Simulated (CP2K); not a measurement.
CP2K run on a (001) slab of Tl (cut from a parent of space group no. 194; 2 atoms in the cell): self-consistent single point.

Computed with PBE, GPW, DZVP-MOLOPT-SR-GTH basis, GTH-PBE potentials (GTH_POTENTIALS) run with CP2K.

The change in words: vacuum of 6 angstrom (first run: 14 Å); SURFACE_DIPOLE_CORRECTION: default → T. Reference geometry:
```yaml
crystal:
  lattice:
    - [3.44962, 0.00000, 0.00000]
    - [-1.72481, 2.98746, 0.00000]
    - [0.00000, 0.00000, 16.75169]
  atoms:
    - { symbol: Tl, position: [0.66667, 0.33333, 0.58213] }
    - { symbol: Tl, position: [0.33333, 0.66667, 0.41787] }
```

Reference input (self-consistent single point, DFT PBE, GPW, DZVP-MOLOPT-SR-GTH basis, GTH-PBE potentials (GTH_POTENTIALS)): CUTOFF = 500 Ry; REL_CUTOFF = 50 Ry; SMEAR/METHOD = GAUSSIAN; SIGMA = 0.1 eV; KPOINTS/SCHEME = MONKHORST-PACK 5 5 1; XC_FUNCTIONAL = PBE; Tl/BASIS_SET = DZVP-MOLOPT-SR-GTH; Tl/POTENTIAL = GTH-PBE-q13; METHOD = GPW; EPS_DEFAULT = 1e-10; NGRIDS = 5; SCF_GUESS = ATOMIC. This run's input differs from it in these lines:

```diff
@@ -11,2 +11,4 @@
     POTENTIAL_FILE_NAME GTH_POTENTIALS
+    SURFACE_DIPOLE_CORRECTION T
+    SURF_DIP_DIR Z
     &QS
@@ -65,3 +67,3 @@
       B -1.72481000 2.98745900 0.00000000
-      C 0.00000000 0.00000000 16.75169400
+      C 0.00000000 0.00000000 8.75170000
       PERIODIC XYZ
@@ -70,4 +72,4 @@
       SCALED
-      Tl       0.66666700     0.33333300     0.58213200
-      Tl       0.33333300     0.66666700     0.41786800
+      Tl       0.66666700     0.33333300     0.65720900
+      Tl       0.33333300     0.66666700     0.34279100
     &END COORD
```

Output, abridged:

```
 SCF WAVEFUNCTION OPTIMIZATION

  Step     Update method      Time    Convergence         Total energy    Change

 *******************************************************************************
 *   ___                                                                       *
 *  /   \                                                                      *
 * [ABORT]                                                                     *
 *  \___/       Dipole correction needs more vacuum space above the surface    *
 *    |                                                                        *
   [... lines left out ...]
 * / \                                                    surface_dipole.F:207 *
 *******************************************************************************

 ===== Routine Calling Stack =====

            9 calc_dipsurf_potential
            8 qs_ks_build_kohn_sham_matrix
            7 rebuild_ks_matrix
            6 qs_ks_update_qs_env
            5 scf_env_do_scf_inner_loop
            4 scf_env_do_scf
            3 qs_energies
            2 qs_forces
            1 CP2K
Abort(1) on node 0 (rank 0 in comm 0): application called MPI_Abort(MPI_COMM_WORLD, 1) - process 0
```

The program stopped with an error. 

The starting cell has typed, rounded lattice constants, without a prior relaxation at this level. The slab is cut from that crystal, and its faces are unrelaxed. Its lattice was rescaled by up to half a per cent. Values carry the incompleteness of an atom-centred basis.
